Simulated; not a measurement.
# Si: thickness series

Start from Si in the diamond structure (space group Fd-3m, No. 227; a = 5.444 Å). Axes: x, y, z lie along the cube axes.

Free-standing slabs (2 atom(s) a layer) normal to [110] with 15 Å of vacuum; in-plane cell held at bulk. The atoms were relaxed from the bulk cut and kept its symmetry, without spin polarisation: the two atoms of each face stay at equal height, so the faces are neither buckled nor reconstructed, as real Si surfaces would be.

Level of theory: r2SCAN (PAW; 500 eV plane waves; without spin-orbit coupling).

Notes on the quantities. layer's space group: with vacuum; excess energy per area of both faces: slab less bulk energy over the cell's area: twice a surface energy; uncertain by up to 0.1 J/m².

| case | layer's space group | excess energy per area of both faces | shortest interatomic distance | thickness between the outermost nuclei |
|---|---|---|---|---|
| base | – | – | 2.357 Å | – |
| 1 layer | Pmma (No. 51) | – | 2.237 Å | – |
| 2 layers | Pmna (No. 53) | 3.03 J/m² | ? | 1.67 Å |
| 3 layers | Pmma (No. 51) | 3.52 J/m² | ? | 3.63 Å |
| 4 layers | Pmna (No. 53) | 3.8 J/m² | 2.266 Å | 5.39 Å |
| 5 layers | Pmma (No. 51) | 3.8 J/m² | ? | 7.41 Å |
| 6 layers | Pmna (No. 53) | 3.9 J/m² | 2.254 Å | 9.18 Å |
| 7 layers | Pmma (No. 51) | 3.9 J/m² | 2.257 Å | 11.16 Å |

Complete the table.


- 2 layers, shortest interatomic distance: 2.232 Å
- 3 layers, shortest interatomic distance: 2.297 Å
- 5 layers, shortest interatomic distance: 2.273 Å

The excess energy carries the mismatch between the slab's and the bulk's meshes. Whether these cells are dynamically stable was not tested.
